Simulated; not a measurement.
The parent structure is MoP (space group P-6m2, No. 187; a = 3.242 Å, c = 3.194 Å). Axes: x lies along a and z along c of the hexagonal cell.

Level of theory: PBE, no spin-orbit coupling.

Before the change:

The shortest interatomic distance is 2.460 Å and the pressure is 0.0 GPa.

Modification: the symmetric strain tensor [0.0027 0.0056 -0.0017; 0.0056 -0.0107 -0.0033; -0.0017 -0.0033 -0.0007]; the atoms relax in the strained cell.

Problem. What happens to the energy relative to the base?

Solution. The energy grows by 2.8 meV/atom.

Problem. Estimate the effect on the shortest interatomic distance.

Solution. The shortest interatomic distance falls by 0.018 Å, from 2.460 Å to 2.442 Å.

Problem. What happens to the pressure?

Solution. The pressure (mean of the normal stresses, compression positive) goes from zero to 1.9 GPa.

Without a gap, meshes like the base's 16×16×15 leave anisotropic stresses uncertain by several tenths of a GPa, and small strain energies with them. No phonon test of stability was made. The final runs are not spin-polarised. An odd electron count without spin: MoP.
